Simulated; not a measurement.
Ti on the 1x1 (111) surface of fcc Ni, ferromagnetic, one in a 2x2 cell, energies for each (21.5 Å²). Energies are against an atom of hcp Ti, without zero-point or thermal terms; each row is named by its start. No converged result for: 5 more starts.

Calculation: PBE (plane waves to 420 eV, PAW).

Model: 17-atom slab, 6.0 Å thick at the start under the adsorbate (thin: gaps and levels are the slab's own), 7x7x1 mesh, Fermi-Dirac 0.1 eV, dipole correction, 8 atoms held, the rest relaxed; each run with such symmetry as its start has; spin-polarised, no spin-orbit, no U, no dispersion correction.

A negative adsorption energy means that the adsorbate is more stable on the surface than in its reference. Heights count from the host atoms within 0.3 Å of the top one.

```csv
starting site,E_ads (eV),height (Å),nearest host atom (Å),bonded to,Δ work function (eV),lateral drift (Å),moment (μB)
hollow Ni-Ni-Ni over Ni at depth 2.0 Å,-0.03,1.58,Ni 2.19,3 Ni,-2.52,0.0,7.8
hollow Ni-Ni-Ni over Ni at depth 4.0 Å,0.06,1.59,Ni 2.20,3 Ni,-2.52,0.0,7.8
```
